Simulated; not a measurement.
# (ZnS)4/(MgS)4 wurtzite (10-10) superlattice on MgS (ZnS and MgS held in this type, which need not be the stable form)

A (10-10) superlattice of 4 layers of ZnS and 4 of MgS (both in the wurtzite type), in-plane lattice that of MgS; the cell holds Zn8S16Mg8 (ZnS and MgS held in this type, which need not be the stable form). Offsets are the edge of MgS less that of ZnS.

Methods: PBE (plane waves to 420 eV, PAW); HSE06 (plane waves to 420 eV, PAW). Geometries and values that name no level are of the first. Scalar-relativistic, without spin–orbit coupling; PBE gaps are too small against experiment. Its k-point mesh 6×4×1, Fermi–Dirac width 0.01 eV. HSE06 ran on meshes of its own (5×3×3); its edges and gaps are taken over the mesh and over extra points off it, mostly where PBE has its edges.

| Property | Result |
|---|---|
| period | 26.92 Å |
| in-plane lattice vector | 4.054 Å |
| strain of bulk ZnS held on this lattice, in plane and along the normal | +5.44 and +2.97 %, then -3.20 % |
| PBE gap of the superlattice over the mesh and listed points off it | 2.18 eV |
| valence offset, MgS less ZnS (PBE) | -0.84 eV |
| valence offset, MgS less ZnS (HSE06 edges on the PBE line-up) | -0.87 eV |

```xyz
32
Lattice="4.0545 0.0000 0.0000 0.0000 6.4928 0.0000 0.0000 0.0000 26.9221" Properties=species:S:1:pos:R:3 pbc="T T T"
Zn     0.0000    -0.0016     0.0309
S      0.0000     2.3965     0.1134
Zn     2.0272     3.2274     1.1235
S      2.0272     5.6426     1.0319
Zn     2.0272    -0.0174     3.2471
S      2.0272     2.3970     3.3341
Zn     0.0000     3.2299     4.3402
S      0.0000     5.6441     4.2575
Zn     0.0000    -0.0165     6.4716
S      0.0000     2.3978     6.5543
Zn     2.0272     3.2290     7.5646
S      2.0272     5.6434     7.4777
Zn     2.0272    -0.0189     9.6883
S      2.0272     2.3963     9.7798
Zn     0.0000     3.2448    10.7809
S      0.0000     5.6429    10.6984
Mg     0.0000    -0.0007    13.0181
S      0.0000     2.4778    13.0187
Mg     2.0272     3.2646    14.1765
S      2.0272     5.7338    14.1931
Mg     2.0272     0.0181    16.5314
S      2.0272     2.4906    16.5204
Mg     0.0000     3.2628    17.6929
S      0.0000     5.7359    17.6998
Mg     0.0000     0.0164    20.0409
S      0.0000     2.4895    20.0341
Mg     2.0272     3.2644    21.2025
S      2.0272     5.7369    21.2135
Mg     2.0272     0.0182    23.5573
S      2.0272     2.4874    23.5407
Mg     0.0000     3.2457    24.7157
S      0.0000     5.7242    24.7151
```
